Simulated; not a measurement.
The parent structure is AlCr2 (space group I4/mmm, No. 139; a = 2.9224 Å, c = 8.5777 Å; not spin-polarised; a cell from a computed database, its experimental status unchecked; relaxed with 0.1 eV smearing). Axes: x, y, z lie along a, b, c of the conventional cell.

All numbers come from PBEsol, PAW, 420 eV (no spin-orbit coupling).

Base values:

* **Shortest interatomic distance**: 235.2 pm

One thing is altered: uniaxial stress, 2 GPa compression along x; all other stress components relax to zero.

### Question
Predict the new mean lateral Poisson ratio and shortest interatomic distance.

### Answer
The mean lateral Poisson ratio amounts to 0.28; the shortest interatomic distance shrinks by 0.4 pm, from 235.2 pm to 234.8 pm.

Load acts through the strain it causes; cell and atoms are relaxed under it. Beyond what the load breaks, stability against distortions was not tested. Seeded moments were not kept for the base. The final runs are not spin-polarised.
